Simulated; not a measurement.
**Amorphous Ti₂₀O₄₁Li₂**

Preparation: random packing, a CHGNet melt and quench, and a DFT relaxation. O atoms were pushed apart under 1.9 Å during the dynamics, to hinder bonds among them. The hot cell started wider than the set density and was brought back towards it in steps. It is the lowest in DFT energy of 2 quenches. It is a model cell: composition and starting density were chosen by hand, and all elements were melted together. No dispersion term was used.

Methods: PBE, scalar-relativistic without spin-orbit coupling; r2SCAN, scalar-relativistic without spin-orbit coupling; HSE06, scalar-relativistic without spin-orbit coupling. Geometry, pressure, stress and energy are those of the PBE run. Its sampling: a 2×2×2 Γ-centred mesh; Fermi-Dirac width 0.02 eV; no spin polarisation. Other functionals are single points at the zone centre (r2SCAN at 500 eV; exact exchange cut at the cell's faces), free to take moments where seeds were set. At PBE the levels at the filled edge of the gap are localised (band-tail or defect states).

- Number of atoms in the cell: 63
- Density (held, not predicted): 3.56 g/cm^3
- Volume per atom: 81.4 bohr³
- Pressure on a 2×2×2 Γ-centred mesh: -0.93 GPa
- Largest force and stress component on that mesh (the relaxation ran on the zone centre alone): 0.14 eV/Å and 1.0 GPa
- Energy relative to anatase TiO2 + Li2O (Fm-3m) (lowest mix at this level among the phases computed, not always the ambient ones): 0.098 eV/atom
- Level gap on a 2×2×2 Γ-centred mesh (PBE): 2.60 eV
- Level gap at the zone centre (PBE): 2.64 eV
- Level gap at the zone centre (r2SCAN): 2.99 eV
- Level gap at the zone centre (HSE06): 4.18 eV

Neighbours within Ti-Ti 3.12 Å, Ti-O 2.58 Å, Ti-Li 2.99 Å, O-O 1.58 Å, O-Li 2.33 Å, Li-Li 2.86 Å count as bonded. Two cations that share two anions don't count as bonded, nor two that share one unless they lie closer than Ti-Ti 3.04 Å, Ti-Li 2.91 Å, Li-Li 2.78 Å.

| Item | Value |
|---|---|
| Mean coordination of Ti by anions | 5.50 (2 with 4, 6 with 5, 12 with 6) |
| Mean coordination of O | 2.88 (11 with 2, 24 with 3, 6 with 4) |
| Mean coordination of Li by anions | 4.00 (2 with 4) |
| Mean Ti-O bond | 1.978 Å (spread 0.154 Å, 110 counted) |
| Mean O-Li bond | 2.097 Å (spread 0.095 Å, 8 counted) |

Its density started from a set value of 3.56 g/cm³. Cooling (nominally 240 K/ps over its main leg) ran many orders faster than in experiment, which tends to leave more defects and strain. A cell of this size samples the disorder only roughly. The volume was held where the preparation left it and the shape relaxed, at a PBE pressure of -0.9 GPa (tension). Stress components on the final sampling reach 1.0 GPa. On a 2×2×2 Γ-centred mesh force components of up to 0.14 eV/Å stay, since the relaxation ran on the zone centre alone.
